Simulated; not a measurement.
A 73-atom cell of H interstitial started on O in rutile SnO2, charge +1, off equilibrium (a step of a relaxation). These are PBE, PAW (plane waves to 420 eV) values and carry that method's errors. 2×2×2 shifted k-points, no spin polarisation. The relaxation began from host sites, with small random moves. Other starts of this defect can end lower.

```
73
Lattice="9.655 0.000 0.000 0.000 9.655 0.000 0.000 0.000 9.715" Properties=species:S:1:pos:R:3 pbc="T T T"
Sn     0.020     0.011    -0.003
Sn     2.558     2.347     1.620
O      0.733     3.668     1.618
O      1.506     1.490     0.027
O      3.330     3.381     0.012
O      3.969     0.901     1.618
Sn     0.011     0.009     3.242
Sn     2.417     2.425     4.853
O      0.913     3.894     4.841
O      1.506     1.492     3.210
O      3.334     3.380     3.226
O      3.892     0.942     4.840
Sn     0.009     0.010     6.477
Sn     2.415     2.424     8.098
O      0.916     3.895     8.114
O      1.487     1.492     6.477
O      3.340     3.360     6.475
O      3.896     0.944     8.112
Sn    -0.063     4.882    -0.052
Sn     2.416     7.247     1.618
O      0.928     8.717     1.620
O      1.494     6.257     0.019
O      3.340     8.172    -0.004
O      3.907     5.782     1.619
Sn    -0.063     4.888     3.299
Sn     2.410     7.236     4.859
O      0.934     8.718     4.855
O      1.491     6.263     3.221
O      3.340     8.171     3.240
O      3.898     5.768     4.859
Sn     0.010     4.814     6.480
Sn     2.412     7.234     8.093
O      0.937     8.716     8.099
O      1.482     6.296     6.477
O      3.338     8.182     6.476
O      3.898     5.766     8.095
Sn     4.851    -0.032    -0.015
Sn     7.189     2.422     1.622
O      5.731     3.893     1.620
O      6.323     1.462    -0.003
O      8.165     3.365     0.012
O      8.801     1.037     1.621
Sn     4.849    -0.033     3.252
Sn     7.240     2.412     4.863
O      5.763     3.895     4.851
O      6.321     1.461     3.243
O      8.164     3.365     3.228
O      8.742     0.955     4.851
Sn     4.805     0.020     6.477
Sn     7.241     2.411     8.094
O      5.761     3.892     8.102
O      6.308     1.477     6.477
O      8.173     3.352     6.477
O      8.746     0.958     8.103
Sn     4.835     4.851    -0.004
Sn     7.252     7.254     1.619
O      5.768     8.705     1.619
O      6.340     6.305     0.000
O      8.178     8.195     0.005
O      8.761     5.778     1.621
Sn     4.836     4.856     3.243
Sn     7.235     7.269     4.868
O      5.754     8.723     4.874
O      6.340     6.306     3.240
O      8.179     8.192     3.235
O      8.713     5.795     4.899
Sn     4.837     4.831     6.477
Sn     7.237     7.267     8.088
O      5.755     8.722     8.080
O      6.304     6.321     6.478
O      8.169     8.206     6.478
O      8.713     5.792     8.061
H      0.201     2.812     1.648
```

**Question.** Which atoms (counted from 1) feel the largest forces, and how much energy is released by the end of this relaxation?

**Answer.** 
```
atom     Fx     Fy     Fz  size (eV/Å)
----  -----  -----  -----  -----------
O3     0.36  -0.54   0.12         0.66
H73   -0.11   0.58  -0.07         0.60
O42   -0.01   0.20  -0.01         0.20
Sn38  -0.14  -0.13  -0.05         0.19
Sn2    0.19  -0.02  -0.04         0.19
Sn1   -0.08  -0.10  -0.02         0.12
```
Relaxation lowers the energy by 0.044 eV.
